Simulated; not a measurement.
Take Al₂Au (space group Fm-3m, No. 225; a = 6.0611 Å; relaxed with 0.1 eV smearing) as the base. Axes: x, y, z lie along the cube axes.

The values are results of an electronic-structure code, PBE, PAW, cutoff 420 eV, scalar-relativistic without spin-orbit coupling, not measurements.

Base values:

The shortest interatomic distance is 2.625 Å.

Perturbation: uniaxial strain ε_zz = +0.50 %, all other strain components held at zero, atoms relaxed at fixed cell.

Task: What does the calculation give for the stress and shortest interatomic distance after the change?

Result: The stress (xx, yy, zz, yz, xz, xy; compression positive) is (-0.4, -0.4, -0.7, 0.0, 0.0, 0.0) GPa; the shortest interatomic distance rises by 0.004 Å (2.625 Å → 2.629 Å).

Stability against distortions was not tested.
